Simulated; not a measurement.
## TlBr, response to strain

The parent structure is TlBr in the CsCl type structure (space group Pm-3m, No. 221).

```
CELL_PARAMETERS angstrom
      3.91453     0.00000     0.00000
      0.00000     3.91453     0.00000
      0.00000     0.00000     3.91453
ATOMIC_POSITIONS crystal
  Tl 0.00000 0.00000 0.00000
  Br 0.50000 0.50000 0.50000
```

Cartesian axes are those of the cell as printed.

Strains are applied to the cell and any free atomic positions relax.

Method: PBEsol, without spin-orbit coupling.

Notes on the quantities. energy relative to the base: free energy F.

```json
[
 {"uniaxial strain ε_zz (%)": "0", "energy relative to the base (meV/atom)": "0.0"},
 {"uniaxial strain ε_zz (%)": "0.5", "energy relative to the base (meV/atom)": "0.1"},
 {"uniaxial strain ε_zz (%)": "1", "energy relative to the base (meV/atom)": "0.4"},
 {"uniaxial strain ε_zz (%)": "1.5", "energy relative to the base (meV/atom)": "?"},
 {"uniaxial strain ε_zz (%)": "2", "energy relative to the base (meV/atom)": "1.6"},
 {"uniaxial strain ε_zz (%)": "2.5", "energy relative to the base (meV/atom)": "2.5"},
 {"uniaxial strain ε_zz (%)": "3", "energy relative to the base (meV/atom)": "3.5"}
]
```

Q: Fit ΔE = Aε² + Bε³ (ε in %) to the rows shown and predict the withheld row.

A: Least squares on the printed values gives A = 0.427 and B = -0.012 meV/atom (largest residual 0.0 meV/atom); this predicts 0.9 meV/atom, and the run gives 0.9 meV/atom, in agreement.

No phonon test of stability was made.
